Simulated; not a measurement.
## CuCl: 3 layers

The reference is CuCl in the zinc blende structure (space group F-43m, No. 216; a = 5.4240 Å). Axes: x, y, z lie along the cube axes.

The change: a free-standing slab of 3 layers (6 atoms, 2 a layer) is cut normal to [110], with 15 Å of vacuum and the in-plane cell held at bulk.

All numbers come from DFT with PBE, PAW potentials and a 420 eV plane-wave cutoff, no spin-orbit coupling. k-mesh 9×6×1 (Γ-centred); smearing 0.05 eV (Fermi–Dirac), for the changed cell.

```tsv
quantity	base	changed	shift
layer's space group (with vacuum)	–	Pmm2 (No. 25)	–
shortest interatomic distance	4.438 bohr	4.215 bohr	-0.223 bohr
band gap	0.53 eV	1.53 eV	+1.00 eV
gap character	–	indirect, Γ → X	–
smallest direct gap	0.53 eV	1.76 eV	+1.23 eV
valence-band top at Γ (three highest levels, from the VBM)	0.00, 0.00, 0.00 eV	0.00, -0.03, -0.37 eV	–
thickness between the outermost nuclei	–	4.34 Å	–
change of the spacing d12 from its bulk value of 1.918 Å	–	-10.3 %	–
```

Final structure:

```xyz
6
Lattice="3.8354 0.0000 0.0000 0.0000 5.4240 0.0000 0.0000 0.0000 18.8354" Properties=species:S:1:pos:R:3 pbc="T T T"
Cl     2.8765     2.7320     7.2494
Cu     0.9588     1.7941     8.1459
Cl     4.7942     5.3207     9.4177
Cu     2.8765     3.2553     9.4177
Cl     6.7119     8.1560    11.5860
Cu     4.7942     7.2181    10.6894
```

Cost of the whole job for the changed cell (relaxation, final SCF and bands): about 4 core-minutes (a rough figure).

No phonon test of stability was made. No Hubbard U is applied. The final runs are not spin-polarised. Labels are those of the standard path for the cell's own space group.
